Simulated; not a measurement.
A periodic model of liquid or glassy (it is in mid-quench) Al$_{45}$O$_{72}$H$_{9}$: The frame is taken from the quench, at a set temperature of 2175 K (mean kinetic temperature of the ramp that ends there 2201 K), run with the CHGNet potential and a short-range wall. O atoms were pushed apart under 1.9 Å during the dynamics, to hinder bonds among them. The volume is set by the preparation, not predicted. It is a model cell: composition and starting density were chosen by hand, and all elements were melted together. The stretch lasted under a few ps.

```
Al5HO8
1.0
   10.64792     0.00000     0.00000
    0.00000    10.64792     0.00000
    0.00000     0.00000    10.64792
Al O H
45 72 9
Cartesian
  1.86275   5.33486   7.10823
  5.68315   6.90566   3.21404
  9.96181   6.41277   7.19430
  7.46957   3.66632   7.53134
  7.94980   7.50606   5.07578
  5.69411   5.94890   5.97409
  2.34761  10.28370   3.07634
  2.20664   3.29006   9.75830
  4.40424   4.21470   8.02848
 10.60079   3.06324   6.43694
 10.31188   0.03723   2.07574
  6.24810   9.30422   6.62544
  9.69786   3.95230   9.26593
  3.59047   4.28002   2.99704
  3.31687   2.08299   5.14956
  2.03971   7.24344   2.35309
  6.94867   4.80877   2.21104
  0.77136   0.17441   5.37844
  6.40995   0.81072   5.10526
  8.75583   2.81054   1.40307
  5.80593   3.90579   4.36781
  3.08850   2.07720   1.47347
  6.10370   0.99771   2.13824
  5.37703   1.37474   7.97307
  0.37733   3.26076   3.08065
  5.62856   2.97916   0.23474
  8.70551   1.33494   7.11092
  2.89372   6.34962   5.01776
  1.58734   8.70272   7.45423
  8.78179   2.52101   4.44806
  7.51844   6.86131   8.17911
 10.51653   5.47700   0.84540
  0.44684   8.04600   4.85886
  2.34991   1.48657   7.82418
  7.39610   0.00012  10.09709
  7.73153   9.34604   2.59838
  4.39132   8.39856   8.60226
  5.56589   5.97752  10.03870
  3.56420   9.28700   5.89180
  4.60677   8.96144   1.24095
  2.21716  10.03150  10.26129
  7.95406   7.45554   0.49190
  9.50452   9.36317   9.04042
  0.01219   1.03362   9.27134
  1.61988   6.66433   9.41623
  7.65330   1.32508   0.90167
  2.13933  10.33462   6.85435
  7.13203   6.76746   6.37984
  8.30611   0.06587   8.64524
  4.05898   9.88163   2.70847
  4.39017   7.47930   2.25682
 10.38129   0.10512   0.03546
 10.33904   3.15004   4.78065
  2.34551   5.20716   8.84686
  7.15006   8.05066   3.57060
 10.47215   1.09892   6.93214
  2.25847   2.81724   3.18156
  7.94774   9.16869   5.72515
  6.49269   8.48572   8.10638
  8.64703   2.93928   6.36387
  1.70542   8.86216   1.26853
  0.99987   7.06222   7.56912
 10.48687   5.61822   9.67246
  4.11148   3.78665   4.49710
  8.44729   3.76232   3.02562
  9.10589   6.40118   1.45481
  5.88537   3.06305   8.28721
  9.89693   3.80782   0.35204
  0.06604   4.77298   2.66213
  4.47125   7.29586   9.82516
  4.91470   6.63697   4.73110
  1.41103   6.22668   0.67395
  5.06977   5.88116   7.57767
  4.99842   1.43479   3.60811
  9.10454   9.42540   1.65288
  7.06909   3.70707   0.57976
  6.68191   5.51313   3.91929
  2.35569   8.36764   9.14777
  2.14491   0.56570   1.57590
  6.94664   0.90619   6.80281
  8.27446   8.84717  10.28305
  6.56187   6.55093   1.26325
  2.70151   5.78514   3.12223
  9.60742   6.83460   5.44757
  7.29507   6.33506   9.83210
  1.35892   6.27004   5.34350
  9.76356   1.95361   2.64374
  0.06560   4.72308   7.16520
  0.51160  10.19978   3.50733
  9.34240   0.65492   4.64574
  7.07924   2.65199   4.42639
  0.22430   7.66565   3.09671
  6.27073   4.08018   6.24719
  5.40196   9.30682   5.04668
  6.15129   9.67545   1.37333
  7.01054   0.25176   3.49469
  5.64951   0.56904   9.80254
  4.52612   1.60559   6.29858
  2.25312   8.59903   4.34389
  1.75099   2.58541   6.54109
  5.10354   4.32277   2.47672
  2.13763   0.71589   9.20667
  2.54283   0.38631   4.74105
  3.17510   4.44916   6.59139
  3.49944   2.67194   8.64711
  9.23285   7.62581   8.48642
  3.16647   7.73938   6.66912
  4.86608   1.78870   1.21923
  2.64154   3.37048   0.66499
  3.76535   9.65531  10.41908
  4.76962   4.47140  10.01035
  8.56200   2.57188   8.84520
  0.58487   2.69643   9.26148
  8.39283   5.13303   7.71419
  4.74304  10.12078   7.55305
  0.03853   9.21892   5.89360
  0.27870   9.90306   8.39074
  8.81840   9.72390   6.00370
  4.51683   0.64568   3.31685
 10.12825   5.41007   3.15684
  4.40961   9.27610   3.34100
  9.22532   6.90652   2.24649
  4.86960  10.41361  10.01336
  8.42300   0.61089   4.26052
  4.50426   6.78729   7.43870
  0.08680   8.48801   2.39440
```

Method: PBE, scalar-relativistic without spin-orbit coupling (plane waves to 420 eV, PAW). Sampling: the zone centre alone; Fermi-Dirac width 0.1 eV; no spin polarisation.

### Question
What static pressure (without the ions' kinetic part) does the frame have on this sampling and cutoff?

### Answer
6.49 GPa

### Question
Give the DFT forces beside those of the CHGNet potential, and the mean absolute difference of the components.

### Answer

```csv
atom,Fx,Fy,Fz,Fx CHGNet,Fy CHGNet,Fz CHGNet
Al1,-3.96,0.57,0.21,-3.83,0.49,0.39
Al2,1.45,0.32,-1.94,1.76,0.43,-1.50
Al3,-0.63,-0.88,1.02,-0.53,-0.72,1.03
Al4,-0.31,0.11,-0.44,-0.48,-0.15,-0.28
Al5,2.52,-0.61,-0.04,2.01,-0.31,-0.28
Al6,3.71,-4.59,1.15,3.24,-4.11,1.38
Al7,-2.58,-2.44,-0.15,-2.34,-2.41,0.08
Al8,-0.76,2.46,-3.58,-0.89,2.02,-3.65
Al9,-1.20,-1.52,0.07,-0.73,-1.35,-0.11
Al10,1.26,0.36,1.40,0.87,0.21,1.45
Al11,0.01,1.24,-2.55,-0.23,1.18,-2.33
Al12,0.89,1.16,0.42,0.94,1.26,0.10
Al13,0.94,1.69,-1.00,0.71,1.33,-1.18
Al14,-6.17,0.85,-0.28,-5.92,0.73,-0.18
Al15,-0.68,1.59,-0.46,-0.25,1.44,-0.28
Al16,-0.78,1.07,-3.18,-0.66,1.30,-2.79
Al17,1.19,-0.33,-1.35,0.88,-0.16,-0.88
Al18,-0.91,-1.35,1.13,-1.09,-1.29,0.92
Al19,-2.78,2.55,-2.11,-2.34,2.28,-2.02
Al20,-1.71,0.67,-0.55,-1.29,0.52,-0.69
Al21,2.79,-1.17,1.89,2.75,-1.14,1.71
Al22,-0.77,-4.54,3.46,-0.20,-4.25,3.24
Al23,2.37,-1.55,-0.14,1.91,-1.70,0.03
Al24,-0.48,-1.16,-1.22,-0.38,-0.73,-1.16
Al25,1.46,-4.57,2.97,1.20,-5.12,2.86
Al26,-1.22,1.73,-3.22,-1.44,1.08,-2.91
Al27,-0.73,-1.28,2.77,-0.79,-1.13,2.34
Al28,5.99,1.00,-3.23,5.36,1.09,-2.41
Al29,-2.36,2.32,1.80,-1.92,2.00,1.22
Al30,-0.12,1.33,-1.16,0.11,0.48,-1.04
Al31,2.17,1.06,-0.09,1.78,0.54,0.03
Al32,0.58,-1.19,-1.38,0.22,-1.31,-1.08
Al33,1.11,-4.71,-2.72,1.04,-4.03,-2.58
Al34,1.05,0.60,-5.28,1.15,0.44,-4.74
Al35,-0.46,-0.21,2.68,-0.39,-0.16,2.49
Al36,-3.48,2.69,0.76,-2.97,2.40,0.52
Al37,-0.48,4.08,0.24,-0.58,2.91,-0.31
Al38,0.92,1.31,2.68,0.90,1.54,1.99
Al39,0.10,3.02,-1.89,-0.10,2.62,-1.65
Al40,-2.20,-1.87,-0.92,-2.13,-1.76,-1.39
Al41,-5.24,-2.35,2.69,-4.86,-2.16,2.20
Al42,-0.98,-3.15,-1.05,-0.75,-2.63,-0.48
Al43,-2.50,-2.70,0.80,-2.19,-2.15,1.01
Al44,1.11,-1.43,-1.31,1.01,-1.10,-1.27
Al45,-2.20,-0.02,2.87,-1.93,0.24,2.18
O46,-0.90,-1.17,0.38,-0.77,-1.14,0.40
O47,1.63,-0.92,-0.19,1.54,-0.77,-0.27
O48,-0.60,1.01,-0.17,-0.47,0.87,0.03
O49,2.21,0.22,-1.34,1.96,0.20,-1.24
O50,-0.85,1.90,-0.75,-0.97,1.92,-0.94
O51,-1.25,1.52,-1.27,-1.57,1.33,-1.25
O52,0.20,0.76,1.79,0.26,0.57,1.40
O53,3.14,0.69,-2.80,2.91,0.94,-2.65
O54,1.17,-2.09,0.33,1.25,-1.96,0.21
O55,0.46,-1.54,-0.27,0.29,-1.58,-0.36
O56,-0.74,1.81,-0.14,-0.59,1.84,-0.09
O57,0.03,0.47,-1.01,-0.14,0.49,-0.89
O58,1.22,2.57,1.53,1.06,2.36,1.55
O59,-1.48,-2.09,1.20,-1.12,-1.97,1.18
O60,0.81,-1.09,-0.34,0.98,-1.25,-0.09
O61,0.82,-0.57,1.20,0.98,-0.60,1.47
O62,-0.82,-1.52,1.36,-0.85,-1.40,1.30
O63,-0.36,0.16,-1.06,-0.41,0.47,-1.18
O64,-0.86,-2.08,3.10,-0.83,-1.89,3.17
O65,-1.81,1.93,-3.75,-1.51,1.78,-3.42
O66,-0.91,0.33,-1.43,-0.76,0.07,-1.52
O67,0.88,-0.66,1.40,0.71,-0.66,1.57
O68,-1.65,-1.55,3.13,-1.72,-1.48,3.33
O69,-0.37,5.50,-1.68,-0.52,5.60,-1.52
O70,1.44,-1.92,1.52,1.65,-1.87,1.85
O71,-6.10,1.39,0.65,-5.91,1.29,0.13
O72,2.08,1.88,1.15,2.17,1.91,1.32
O73,-1.04,2.95,1.75,-1.04,2.24,1.94
O74,-0.43,0.64,1.24,-0.42,0.85,1.08
O75,0.84,-0.03,3.01,0.64,0.01,2.67
O76,2.37,1.95,2.76,2.34,1.95,2.75
O77,1.08,-0.58,-1.03,0.89,-0.45,-0.95
O78,-0.71,0.26,-1.44,-0.76,0.22,-1.48
O79,0.77,2.37,-0.93,0.71,2.34,-0.85
O80,-0.48,-1.19,-0.75,-0.57,-1.18,-0.53
O81,-1.55,2.94,-0.78,-1.28,2.79,-0.85
O82,-0.97,-0.96,3.20,-1.21,-0.97,2.92
O83,0.32,0.04,1.77,0.27,-0.08,1.36
O84,-1.11,1.35,-0.63,-1.05,0.97,-0.53
O85,-0.79,-0.19,-1.95,-0.78,-0.08,-1.84
O86,-3.63,-0.53,1.42,-2.71,-0.46,1.11
O87,2.72,-2.15,-2.49,2.46,-1.85,-2.50
O88,1.58,-1.41,-0.14,1.52,-1.34,-0.12
O89,1.17,1.39,0.12,1.27,1.28,-0.16
O90,-2.28,1.77,1.98,-1.90,1.64,2.01
O91,-3.35,-3.32,0.53,-3.34,-2.80,0.50
O92,-0.33,0.58,-2.21,-0.18,0.46,-2.25
O93,-2.23,3.38,-2.19,-2.16,3.17,-2.30
O94,-1.92,1.34,2.18,-1.82,1.30,2.03
O95,3.05,1.09,0.16,2.98,1.35,0.24
O96,2.40,-2.03,-0.53,2.25,-1.82,-0.58
O97,0.66,-0.11,-2.04,0.47,-0.24,-1.74
O98,0.39,-0.14,0.58,0.32,-0.38,0.39
O99,1.89,-1.05,0.26,1.96,-1.36,0.12
O100,0.59,-1.82,-1.30,0.29,-1.81,-1.12
O101,5.47,-0.12,-2.95,5.36,-0.17,-3.17
O102,-1.43,-0.64,4.03,-1.59,-0.63,3.82
O103,0.95,2.62,-1.55,0.77,2.42,-1.44
O104,2.68,1.81,-0.54,2.66,1.75,-0.71
O105,-0.62,-0.29,-0.12,-0.71,-0.21,-0.01
O106,-0.67,-0.58,-3.01,-0.48,-0.56,-2.73
O107,2.26,0.37,0.91,1.64,0.49,0.51
O108,-1.87,0.76,-0.71,-1.86,0.90,-0.63
O109,-0.32,2.75,0.61,-0.33,2.76,0.85
O110,7.93,0.10,1.36,7.30,-0.06,1.35
O111,0.35,-1.13,0.01,0.33,-1.20,0.24
O112,0.71,0.73,-1.28,0.73,0.77,-1.38
O113,0.42,0.89,-0.90,0.63,0.61,-1.05
O114,-0.19,1.65,1.88,0.20,1.77,1.87
O115,-0.81,-2.23,-0.07,-0.73,-2.01,-0.02
O116,0.29,2.27,2.16,0.19,2.18,2.28
O117,1.05,-0.52,0.75,1.17,-0.31,0.72
H118,-1.68,-2.20,-1.02,-1.62,-1.92,-0.98
H119,-0.76,-1.02,0.43,-0.75,-0.95,0.25
H120,0.90,-1.27,0.11,0.72,-0.89,-0.02
H121,0.83,-1.02,1.71,0.86,-1.16,1.93
H122,1.01,0.74,1.54,0.92,0.85,1.61
H123,0.04,1.48,0.04,0.23,1.45,-0.03
H124,0.56,-1.71,-0.67,0.53,-1.35,-0.36
H125,0.01,-2.57,0.48,0.08,-1.69,0.37
H126,0.59,-2.46,1.93,0.39,-2.30,1.95
```
(forces in eV/Å)
Mean absolute difference 0.195 eV/Å against an r.m.s. DFT component of 1.88 eV/Å.
